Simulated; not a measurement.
## ZnO, point defects

The parent structure is a 16-atom supercell of ZnO in the wurtzite structure (space group P6_3mc, No. 186; a = 3.280 Å, c = 5.293 Å) at its relaxed geometry.

One neutral defect a cell, atoms relaxed at fixed cell.

Level of theory: plane-wave PAW DFT at the PBE level (unnamed code 420 eV), without spin-orbit coupling.

```csv
variant,largest displacement of a host atom from its site in the perfect cell,pressure
perfect supercell,–,0.0 GPa
"Li interstitial (started 2.01 Å from the nearest host atom), symmetric start",0.23 Å,5.6 GPa
"Li interstitial (started 2.09 Å from the nearest host atom), symmetric start",0.22 Å,5.6 GPa
In on a Zn site,0.16 Å,6.8 GPa
"Zn interstitial (started 2.01 Å from the nearest host atom), symmetric start",0.16 Å,13.7 GPa
"O interstitial (started 2.09 Å from the nearest host atom), symmetric start",0.19 Å,4.4 GPa
```

Other magnetic orders, which the real material may have, were not ruled out. In so small a cell the defect repeats every few ångströms: this is an ordered compound, not a dilute defect. The mesh was chosen for an insulator and is coarse for gapless cells. Defects with a symmetric start kept the site's symmetry and may sit on a saddle; the others started slightly shaken. The two Li starts lie in the same channel along c and relaxed to practically the same structure, so the small difference between their displacements has no physical meaning. Seeded moments were not kept for Li interstitial (started 2.01 Å from the nearest host atom), Li interstitial (started 2.09 Å from the nearest host atom), In on a Zn site and Zn interstitial (started 2.01 Å from the nearest host atom).
